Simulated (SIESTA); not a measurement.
Band structure of TiPbO3 (Pm-3m, 5 atoms in the cell).

```xyz
5
Lattice="3.9571 0.0000 0.0000 0.0000 3.9571 0.0000 0.0000 0.0000 3.9571" Properties=species:S:1:pos:R:3 pbc="T T T"
Ti     1.9786     1.9786     1.9786
Pb     0.0000     0.0000     0.0000
O      1.9786     0.0000     1.9786
O      0.0000     1.9786     1.9786
O      1.9786     1.9786     0.0000
```

Level of theory: GGA PBE, numerical atomic orbitals DZP, PseudoDojo PBE standard norm-conserving potentials (rewritten from UPF to PSML) run with SIESTA 5.4.2.

Settings: XC.functional = GGA; XC.authors = PBE; potentials = PseudoDojo PBE standard; PAO.BasisSize = DZP; PAO.EnergyShift = 0.01 Ry; MeshCutoff = 300 Ry; kgrid.MonkhorstPack = 7 7 7; OccupationFunction = FD; ElectronicTemperature = 10 K; MaxSCFIterations = 150; SCF.Mixer.Method = Broyden; SCF.Mixer.Weight = 0.1; SCF.Mixer.History = 6; SCF.DM.Tolerance = 1.0E-04.

The starting cell comes from a database of computed structures (which also holds hypothetical and non-ambient phases and stackings), without a prior relaxation at this level. Its lattice was rescaled by a random factor within 2.5 % of one. Spin-orbit coupling is off. Values carry the incompleteness of an atom-centred basis.

Problem. Predict the gap along the standard path and the places of the band edges.

Solution. The gap along the path is 1.48 eV, from X to Γ; the smallest direct gap on it is 1.50 eV. Another conduction valley lies within 0.1 eV, so the order of the valleys is not sure.

Levels in eV from the top of the valence band on the path, bands 19 to 23:
```tsv
point	19	20	21	22	23
Γ	-1.41	-0.93	-0.93	-0.93	1.48
X	-1.66	-0.91	-0.91	0.00	1.50
M	-2.63	-2.09	-1.59	-0.28	3.18
R	-4.46	-0.32	-0.32	-0.32	3.48
```

Higher empty bands are left out: an atom-centred basis made for the valence describes them poorly.
